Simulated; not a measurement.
Consider interstitial Si in silicon strained by +1.5 % along x and y, z held, neutral cell. These are PBE, PAW (plane waves to 420 eV) values and carry that method's errors.

Cell of 64 host sites held at the strained lattice (strain from the relaxed PBE one, atoms relaxed); a 2×2×2 k-point mesh shifted by half a step; Fermi-Dirac width 0.01 eV, spin-restricted; finite-size errors left in. Static, classical nuclei. The charge state is imposed; whether it is stable for some Fermi level was not computed. Sites that were not tried may lie lower. The start lies 0.046 eV above the lowest site run (PBE).

Barriers: single points on a 3×3×3 k-point mesh shifted by half a step at the bands' geometries.

The step: a concerted move, in which Si travels most. Atoms about the jump, Cartesian Å from the middle of the jump, before and after:

```tsv
atom	x0	y0	z0	x1	y1	z1
Si1	-0.42	-0.36	-0.39	0.42	0.36	0.39
Si2	-1.24	-2.48	0.43	-1.31	-1.37	0.39
Si3	1.00	0.94	-1.78	1.04	0.98	-1.80
Si4	-1.84	0.94	1.01	-1.92	0.97	1.10
Si5	1.03	-1.90	1.01	1.02	-1.98	1.10
```

Problem. Predict the transition state.

Solution. 
```
atom      x      y      z
----  -----  -----  -----
Si1   -0.23  -0.04  -0.16
Si2   -1.40  -1.91   0.40
Si3    1.04   0.97  -1.82
Si4   -1.82   1.09   1.13
Si5    1.04  -1.90   1.05
```
It lies 0.24 eV above the start and 0.28 eV above the end. The saddle point's order was not checked.
